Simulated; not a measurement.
A thermal frame of Ag (fcc), cell Ag32, begun in the crystal structure, held near 10 GPa [in the run: it stayed crystalline; mean temperature 286 K (target 300 K); density 10.69 g/cm³, volume -2 % from the start crystal's], from MD with PBE at 300 K. These are PBE (plane waves, PAW) values and carry that method's errors.

```
Property                                           Value
-----------------  -------------------------------------
plane-wave cutoff                                 420 eV
k-points               2x2x2 mesh shifted by half a step
Fermi-Dirac width                               0.086 eV
spin               not polarised; no spin-orbit coupling
```

A check of the k-sampling: on the last frame of the same run a denser mesh moved the PBE forces by 0.027 eV/Å rms, the static pressure by -1.39 GPa and the free energy by -40 meV/atom.

```xyz
32
Lattice="8.1238 0.0000 0.0000 0.0000 8.1238 0.0000 0.0000 0.0000 8.1238" Properties=species:S:1:pos:R:3 pbc="T T T"
Ag     0.0928     0.1358     0.2122
Ag     0.0663     2.2370     2.3194
Ag     2.2411     0.2865     2.2910
Ag     2.2409     2.2409     0.1198
Ag     0.0851     0.2306     4.3339
Ag     0.2168     2.2712     6.2644
Ag     2.1295     0.3552     6.3712
Ag     2.1003     2.3248     4.2889
Ag     0.0828     4.1899     0.4173
Ag     0.1250     6.4638     2.2183
Ag     2.0814     4.2216     2.3295
Ag     2.1738     6.3259     0.2249
Ag     0.2156     4.4775     4.2322
Ag     0.1501     6.3260     6.2998
Ag     2.0821     4.3667     6.4610
Ag     2.1696     6.4099     4.1973
Ag     4.2002     0.0803     0.2276
Ag     4.1112     2.2806     2.2908
Ag     6.0512     0.2621     2.3599
Ag     6.1557     2.1281     0.4085
Ag     4.1489     0.1582     4.2291
Ag     4.1632     2.2695     6.2816
Ag     6.3270     0.2216     6.4159
Ag     6.1365     2.3543     4.3106
Ag     4.2621     4.3958     0.1795
Ag     4.1501     6.3312     2.2223
Ag     6.0708     4.3178     2.3277
Ag     6.2260     6.1472     0.2159
Ag     4.1718     4.2890     4.3121
Ag     4.0403     6.2705     6.2415
Ag     6.2277     4.2872     6.3793
Ag     6.0591     6.3222     4.3444
```

### Question
Give the forces on atoms 2, 4, 6, 8, 9, 12, 13, 14, 16, 23, 24, 25, 26, 27, 30, 31 (eV/Å).

### Answer

```json
[
 {"atom": "Ag2", "Fx Fy Fz": "0.085 -0.351 0.086"},
 {"atom": "Ag4", "Fx Fy Fz": "-0.231 0.281 1.006"},
 {"atom": "Ag6", "Fx Fy Fz": "-0.900 0.451 0.339"},
 {"atom": "Ag8", "Fx Fy Fz": "0.234 -0.233 0.188"},
 {"atom": "Ag9", "Fx Fy Fz": "0.001 0.179 -0.599"},
 {"atom": "Ag12", "Fx Fy Fz": "-0.405 -0.003 0.294"},
 {"atom": "Ag13", "Fx Fy Fz": "-0.890 -0.451 0.383"},
 {"atom": "Ag14", "Fx Fy Fz": "-0.074 -0.065 0.108"},
 {"atom": "Ag16", "Fx Fy Fz": "-0.253 -0.249 0.384"},
 {"atom": "Ag23", "Fx Fy Fz": "-0.776 0.155 -0.418"},
 {"atom": "Ag24", "Fx Fy Fz": "0.510 -0.389 0.221"},
 {"atom": "Ag25", "Fx Fy Fz": "-0.770 -0.932 0.290"},
 {"atom": "Ag26", "Fx Fy Fz": "-0.059 -0.433 0.117"},
 {"atom": "Ag27", "Fx Fy Fz": "0.678 -0.098 -0.095"},
 {"atom": "Ag30", "Fx Fy Fz": "0.403 0.529 0.293"},
 {"atom": "Ag31", "Fx Fy Fz": "0.412 -0.418 -0.392"}
]
```
